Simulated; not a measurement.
K, response to strain

The reference is K in the bcc (W type) structure (space group Im-3m, No. 229; a = 5.288 Å; relaxed with 0.1 eV smearing). Axes: x, y, z lie along the cube axes.

Strains are applied to the cell and any free atomic positions relax; under biaxial strain the out-of-plane vector relaxes too.

Calculations: PBE, PAW, 420 eV (no SOC).

Notes on the quantities. energy relative to the base: free energy F; in-plane stress: mean in-plane stress (compression positive).

| change | energy relative to the base | volume per atom | in-plane stress |
|---|---|---|---|
| base | 0 meV/atom | 73.94 Å³ | – |
| biaxial strain −3.00 %, plane normal [001], relaxed out of plane | +0.4 meV/atom | 73.72 Å³ | 0.0 GPa |
| biaxial strain −2.50 %, plane normal [001], relaxed out of plane | +0.3 meV/atom | 73.67 Å³ | 0.0 GPa |
| biaxial strain −2.00 %, plane normal [001], relaxed out of plane | +0.2 meV/atom | 73.68 Å³ | 0.0 GPa |
| biaxial strain −1.00 %, plane normal [001], relaxed out of plane | +0.1 meV/atom | 73.76 Å³ | 0.0 GPa |
| biaxial strain −0.50 %, plane normal [001], relaxed out of plane | 0.0 meV/atom | 73.83 Å³ | 0.0 GPa |
| biaxial strain +1.00 %, plane normal [001], relaxed out of plane | +0.1 meV/atom | 74.20 Å³ | 0.0 GPa |
| biaxial strain +1.50 %, plane normal [001], relaxed out of plane | +0.2 meV/atom | 74.40 Å³ | 0.0 GPa |
| biaxial strain +2.00 %, plane normal [001], relaxed out of plane | +0.4 meV/atom | [?] | 0.0 GPa |
| biaxial strain +3.00 %, plane normal [001], relaxed out of plane | +0.9 meV/atom | 75.11 Å³ | -0.1 GPa |

Complete the table.


- biaxial strain +2.00 %, plane normal [001], relaxed out of plane, volume per atom: 74.62 Å³

Whether these cells are dynamically stable was not tested.
